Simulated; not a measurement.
# Bi-slab (2×2) on WSe2 (√7×√7), started at parallel, no shift (WSe2 trigonal-prismatic (1H); layers strained to one cell); the local minimum reached from a spacing of 3.1 Å, and another start can end elsewhere

Method: PBE+D3(BJ) (plane waves to 420 eV, PAW). No spin–orbit coupling; with elements this heavy it can move edges by tenths of an eV. Its k-point mesh 5×5×1, Fermi–Dirac width 0.05 eV. A dipole correction is on. The cell was fixed, and the top Bi bilayer could move only along z.

- height from the topmost Se to the lowest Bi (both facing planes are buckled) = 3.09 Å
- step of the vacuum level across the stack (top less bottom) = -0.02 eV
- in-plane strain of Bi-slab against the same thin slab relaxed alone = -1.9 %
- interaction energy of the frozen layers = -27.7 meV/Å²
- interaction energy without the D3 term at this geometry = +3.3 meV/Å²
- work functions of the lower and upper faces = 3.86 and 3.84 eV
- electron and hole barriers of WSe2, by shifting the isolated sheet's edges rigidly with the potential inside it = 0.44 and 1.21 eV
- work function of the free Bi-slab face = 3.83 eV
- electron barrier by the Schottky–Mott rule, from the layers frozen as in the stack = 0.43 eV

```xyz
45
Lattice="8.6926 0.0000 0.0000 -4.3463 7.5280 0.0000 0.0000 0.0000 33.6600" Properties=species:S:1:pos:R:3 pbc="T T T"
Se     1.8660     0.3584     8.6639
Se     1.2452     3.5748     8.6553
Se     0.6278     6.8190     8.6553
Se     4.3463     2.5093     8.6679
Se     3.7236     5.7327     8.6639
Se     7.4491     1.4368     8.6639
Se    -1.8730     4.6622     8.6553
W      0.6189     1.7864    10.3481
W      0.0000     5.0186    10.3234
W      3.7295     0.7158    10.3506
W      3.1014     3.9402    10.3506
W      2.4897     7.1707    10.3481
W      6.2078     2.8720    10.3506
W     -3.1086     6.0988    10.3481
Se     1.8685     0.3587    12.0404
Se     1.2252     3.5855    12.0166
Se     0.6286     6.7963    12.0166
Se     4.3463     2.5093    12.0485
Se     3.7226     5.7305    12.0404
Se     7.4477     1.4389    12.0404
Se    -1.8538     4.6742    12.0166
Bi     0.0000     0.0000    15.1409
Bi    -2.2304     3.6557    15.2317
Bi     4.2812     0.1037    15.2317
Bi     2.2955     3.7686    15.2317
Bi     0.0592     2.5049    16.8575
Bi    -2.2065     6.2242    16.8575
Bi     4.3463     2.5093    17.0784
Bi     2.1474     6.3268    16.8575
Bi     2.1503     1.2163    19.4038
Bi     0.0000     5.0186    19.3547
Bi     6.5641     1.2541    19.4038
Bi     4.3244     5.0576    19.4038
Bi     0.0000     0.0000    21.1629
Bi    -2.1793     3.7849    21.0729
Bi     4.3675    -0.0052    21.0729
Bi     2.1581     3.7482    21.0729
Bi     0.0000     2.5093    23.5983
Bi    -2.1731     6.2733    23.5983
Bi     4.3463     2.5093    23.5903
Bi     2.1731     6.2733    23.5983
Bi     2.1731     1.2547    25.3073
Bi     0.0000     5.0186    25.3136
Bi     6.5194     1.2547    25.3073
Bi     4.3463     5.0186    25.3073
```
